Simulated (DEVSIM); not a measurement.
Structure: Ni/ZrO2/n-Ge capacitor, at 300 K.

| layer (left to right) | material | thickness (nm) | Nd (cm⁻³) |
|---|---|---|---|
| 1 | ZrO2 | 28.0 | - |
| 2 | Ge | 17000 | 1.2e15 |

Metal gate on the left, work function 5.1 eV. Fixed charge at the semiconductor interface 2.1e11 cm⁻² (in units of +e); no interface traps.

The device is made up for the run: typed textbook-type constants, with dimensions and the other settings drawn at random. Values at 300 K.

```csv
parameter,ZrO2,Ge
gap (eV),5.7,0.664
affinity (eV),2.6,4
permittivity,25,16
Nc (cm⁻³),-,1.04e19
Nv (cm⁻³),-,6e18
```

Model (solved in DEVSIM): 1D Poisson equation in equilibrium, Boltzmann statistics, complete ionisation; no quantum confinement or tunnelling. Metal contacts follow the ideal Schottky-Mott rule: no Fermi-level pinning, no interface dipoles.

### Question
Tabulate band edges, carrier densities and field at 0.65 V on the gate.

### Answer
Energies count from the Fermi level of the right contact; mesh points crowd at the junctions.

| x (μm) | Ec (eV) | Ev (eV) | n (cm⁻³) | p (cm⁻³) | field (V/cm) |
|---|---|---|---|---|---|
| 0.000 | 1.850 | -3.850 | < 1e2 | < 1e2 | -19000 |
| 0.001951 | 1.846 | -3.854 | < 1e2 | < 1e2 | -19000 |
| 0.006901 | 1.837 | -3.863 | < 1e2 | < 1e2 | -19000 |
| 0.01772 | 1.816 | -3.884 | < 1e2 | < 1e2 | -19000 |
| 0.02593 | 1.800 | -3.900 | < 1e2 | < 1e2 | -19000 |
| 0.02795 | 1.796 | -3.904 | < 1e2 | < 1e2 | -19000 |
| 0.02974 | 0.395 | -0.269 | 2.4e12 | 1.8e14 | -6100 |
| 0.03808 | 0.390 | -0.274 | 2.9e12 | 1.5e14 | -6000 |
| 0.05792 | 0.379 | -0.285 | 4.5e12 | 9.6e13 | -5700 |
| 0.1128 | 0.349 | -0.315 | 1.4e13 | 3.1e13 | -4900 |
| 0.2644 | 0.290 | -0.374 | 1.4e14 | 3.1e12 | -3000 |
| 0.9486 | 0.235 | -0.429 | 1.2e15 | 3.7e11 | -40 |
| 2.575 | 0.234 | -0.430 | 1.2e15 | 3.6e11 | ≈ 0 |
| 7.072 | 0.234 | -0.430 | 1.2e15 | 3.6e11 | ≈ 0 |
| 14.34 | 0.234 | -0.430 | 1.2e15 | 3.6e11 | ≈ 0 |
| 16.06 | 0.234 | -0.430 | 1.2e15 | 3.6e11 | ≈ 0 |
| 16.67 | 0.234 | -0.430 | 1.2e15 | 3.6e11 | ≈ 0 |
| 16.90 | 0.234 | -0.430 | 1.2e15 | 3.6e11 | ≈ 0 |
| 17.00 | 0.234 | -0.430 | 1.2e15 | 3.6e11 | ≈ 0 |
| 17.02 | 0.234 | -0.430 | 1.2e15 | 3.6e11 | ≈ 0 |
| 17.02 | 0.234 | -0.430 | 1.2e15 | 3.6e11 | ≈ 0 |
| 17.03 | 0.234 | -0.430 | 1.2e15 | 3.6e11 | ≈ 0 |
